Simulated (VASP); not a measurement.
# Ge: energy against strain

Ge (diamond, Fd-3m, 23.747 Å³/atom at zero strain, which is slightly compressed against the PBE minimum, hence the linear term below; cube axes along x, y and z) under an equal strain ε along x and y, with z held. PBE in VASP (plane waves, PAW), 480 eV, 10×10×10 Γ-centred mesh, Methfessel-Paxton smearing 0.10 eV; ions are relaxed within the symmetry of each cell.

Here s stands for strain and y for E less E0.

```
strain (%)  E less E0 (meV/atom)
----------  --------------------
-1.50                       6.65
-1.00                       3.28
-0.50                       1.09
0.00                        0.00
0.50                       -0.04
1.00                        0.93
1.50                        2.90
3.00                           ?
```

Taking a parabola for y over the 7 complete rows: Least squares gives y = -0.008 - 1.2200·s + 2.1238·s². Residuals (row less fit): 0.049, -0.056, -0.043, 0.008, 0.047, 0.034, -0.041; standard error 0.056 (degrees of freedom: 4). Twice the quadratic coefficient over the volume, 2 × 2.1238 meV × 10⁴ × 0.1602 / 23.747 Å³, is the elastic constants 2(C11 + C12) = 287 ± 3 GPa.

Estimate the missing y (s = 3.00); what did the run itself give?

y = -0.008 - 1.2200 × 3.0 + 2.1238 × 3.0² = 15.446 meV/atom. The calculation gives 14.31 meV/atom, 1.136 meV/atom below the prediction (7.9 % of the range of y once this row is included). The row lies outside the fitted rows, so this is an extrapolation. From the scatter of the fitted rows alone, a prediction at this place has a standard error of 0.214 meV/atom, so the miss is 5.3 times that.

One order more, fitted to all 13 runs of the series, follows each within 0.02, so the miss is the next term of a smooth law. This level leaves no gap over 0.05 eV at strain -1.50, -1.00, -0.50, 0.00, 0.50, 1.00, 1.50, 3.00, where the mesh may be coarse. Rows are the converged runs of the series near zero and its far end; series whose fitted rows scatter by over a few per cent of the range, as at a crossing or softening among them, aren't shown in this form. Most that stay on the fit to the last digits aren't either.
